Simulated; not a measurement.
**A self-consistent single point of a (110) slab of Nb (cut from a parent of space group no. 229; 4 atoms in the cell) with the unnamed code**

Method of the run: PBE (plane waves, PAW; the unnamed code).

Input:

Unnamed-code input:
```yaml
# Nb
crystal:
  lattice:
    - [2.872173, 0.000000, 0.000000]
    - [-3.829564, 2.707911, 0.000000]
    - [0.000000, 0.000000, 21.035303]
  atoms:
    - { symbol: Nb, position: [0.000000, 0.000000, 0.332774] }
    - { symbol: Nb, position: [1.000000, 0.500000, 0.444258] }
    - { symbol: Nb, position: [1.000000, 1.000000, 0.555742] }
    - { symbol: Nb, position: [1.000000, 0.500000, 0.667226] }
basis:
  ecutwfc: 420.0
kpoints:
  mp_grid: { grid: [13, 13, 1] }
hamiltonian:
  xc: pbe
  pseudopotentials: { kind: paw }
scf:
  occupations: { method: fermi_dirac, width: 0.1 }
output:
  forces: true
  eigenvalues: true
  stress: true
```

The program printed (abridged):

```
WARN dft: RAYON_NUM_THREADS=1 ignored (pool sized by the plan → 1); use --threads N
Pseudopotentials: kind: paw
Pseudopotential: Nb, paw, valence charge 13
Crystal: 4 atoms, lattice volume = 163.604 Å³
Basis set: ecut = 420 eV, 3205 PW (Γ), exchange–correlation on 40×64×288 points (8 copies of the dense FFT grid, shifted against one another)
Bands: 32, of which v1, the nominal top of the filled ones, is band 26 counted from 1 (25 counted from 0)
Symmetry: 8 space group operations
Space group: Cmme (ITA 67), of the structure as read, at distance tolerance 5.5e-5 Å
k-points: 49 of 169
Initial density: superposition of atomic densities (neutral atoms: chi_scale 0, normalization atom), corrected by the library's trained network
Initial wavefunctions: pseudopotential atomic-orbital guess
Eigensolver: davidson
Functional: x = pbe(κ = 0.804, μ = 0.2195149727645171), c = pbe(β = 0.06672455060314922)
SCF iter   1: F=—  HF=-18207.255392 eV  |F-HF|=—  |Δ(HF+E_count)|=         —  Δρ=1.07e-2  dr2=3.41e0  ethr=1.77e-3  ⟨swp⟩=7.2  Hψ=7327  notcnv=0
all-band conjugate gradients solve this SCF's bands
preconditioner: auto → LDOS
SCF iter   2: F=—  HF=-18207.152174 eV  |F-HF|=—  |Δ(HF+E_count)|=   1.03e-1  Δρ=2.93e-3  dr2=1.22e-1  ethr=1.77e-3  ⟨swp⟩=1.8  Hψ=2049  notcnv=0
SCF iter   3: F=—  HF=-18207.150538 eV  |F-HF|=—  |Δ(HF+E_count)|=   1.64e-3  Δρ=6.85e-4  dr2=5.88e-3  ethr=2.35e-4  ⟨swp⟩=1.2  Hψ=1585  notcnv=0
SCF iter   4: F=—  HF=-18207.150300 eV  |F-HF|=—  |Δ(HF+E_count)|=   2.37e-4  Δρ=1.65e-4  dr2=8.39e-5  ethr=1.13e-5  ⟨swp⟩=2.0  Hψ=1960  notcnv=0
SCF iter   5: F=—  HF=-18207.150301 eV  |F-HF|=—  |Δ(HF+E_count)|=   3.51e-7  Δρ=3.89e-5  dr2=8.48e-6  ethr=1.61e-7  ⟨swp⟩=2.1  Hψ=2168  notcnv=0
SCF iter   6: F=—  HF=-18207.150303 eV  |F-HF|=—  |Δ(HF+E_count)|=   2.09e-6  Δρ=1.36e-5  dr2=5.72e-7  ethr=1.63e-8  ⟨swp⟩=2.0  Hψ=2133  notcnv=0
SCF iter   7: F=—  HF=-18207.150303 eV  |F-HF|=—  |Δ(HF+E_count)|=   2.21e-7  Δρ=4.52e-6  dr2=1.50e-7  ethr=1.92e-10  ⟨swp⟩=9.0  Hψ=7819  notcnv=0
SCF iter   8: F=-18207.150303 eV  HF=-18207.150303 eV  |F-HF|=4.00e-11  |Δ(HF+E_count)|=   7.78e-9  Δρ=1.20e-6  dr2=4.42e-9  ethr=1.92e-10  ⟨swp⟩=5.0  Hψ=5003  notcnv=0
SCF 1 converged in 8 iterations: F = -18207.150303 eV  dr2 = 4.42e-9
SCF converged after 8 iterations
Free energy (F): -18207.150303 eV
Harris-Foulkes:  -18207.150303 eV  (|F-HF|=4.00e-11)
Internal energy: -18206.958385 eV  (E = F + TS)
E sigma→0 (E₀):  -18207.054344 eV
Entropy (-TS):   -0.191918 eV (-47.980 meV/atom)
Fermi energy:    5.516267 eV
--- Per-component energies (eV) ---
  E_band       = -913.059691
  E_kinetic    = 1571.735760
  E_local      = -37746.052940  (includes V_loc(G=0)·N_el)
  E_nonlocal   = 481.257275
  E_hartree    = 18028.516069
  E_xc         = -698.153463
  E_vxc        = -846.375989  (∫ρ·V_xc dr)
  E_paw        = -12293.737073  (= ΣΔE_a)
  E_vpaw       = -430.662322  (= ΣTr[D̂ρ^β])
  E_aug_tail   = 0.000025  (compensation charges beyond the density's cutoff)
  E_ewald      = 12449.475962
  E_smearing   = -0.191918  (= −TS)
  E_closure    = 0.000000  (closes the sum)
  Σ components = -18207.150303   (vs F -18207.150303, Δ=0.00e0)
--- Forces (eV/Å), atoms counted from 1 ---
  atom   1  Nb     0.00000000    -0.00000000     0.42704029
  atom   2  Nb     0.00000000     0.00000000    -0.37624406
  atom   3  Nb     0.00000000    -0.00000000     0.37624406
  atom   4  Nb    -0.00000000     0.00000000    -0.42704029
  max |Σ_I F_I| component: 2.58e-26 eV/Å
--- Stress (GPa, compression-positive) ---
       -4.583686       0.530650      -0.000000
        0.530650      -4.208460      -0.000000
       -0.000000      -0.000000      -2.078035
  P = ⅓ Tr σ = -3.6234 GPa (-36.234 kbar)
  The stress holds the Pulay correction. Without it, at fixed plane waves, as pw.x and ABINIT print it: P = -3.6361 GPa
--- Band table (eV; the first three rows and the last of 49) ---
  k-point 0: bands = ["-49.1101", "-49.1059", "-48.8570", "-48.7440", "-25.5691", "-25.3803", "-24.9365", "-24.7712", "-24.7504", "-24.5074", "-24.5074", "-24.5070", "-24.4756", "-24.3215", "-24.2724", "-24.2666", "-0.0081", "0.9483", "1.7824", [...]
  k-point 1: bands = ["-49.1027", "-49.0988", "-48.8495", "-48.7395", "-25.5511", "-25.3753", "-24.9599", "-24.8024", "-24.7601", "-24.5669", "-24.5364", "-24.5298", "-24.4492", "-24.3556", "-24.3011", "-24.2874", "0.1661", "1.1157", "1.9595", [...]
  k-point 2: bands = ["-49.0823", "-49.0792", "-48.8284", "-48.7273", "-25.5007", "-25.3648", "-25.0365", "-24.9142", "-24.8123", "-24.6730", "-24.5877", "-24.5812", "-24.4784", "-24.4442", "-24.3508", "-24.3031", "0.6485", "1.5530", "2.4085", [...]
  k-point 48: bands = ["-48.9085", "-48.9070", "-48.6507", "-48.5696", "-25.6308", "-25.6059", "-25.3953", "-25.2258", "-25.2238", "-25.2210", "-25.1952", "-25.1236", "-24.9474", "-24.7820", "-24.7375", "-24.4368", "2.1001", "2.1412", "2.1996", [...]
```

The run converged in 8 iterations.

The starting cell has typed, rounded lattice constants, without a prior relaxation at this level. The slab is cut from that crystal, and its faces are unrelaxed. Its lattice was rescaled by up to half a per cent. Spin polarisation is off.
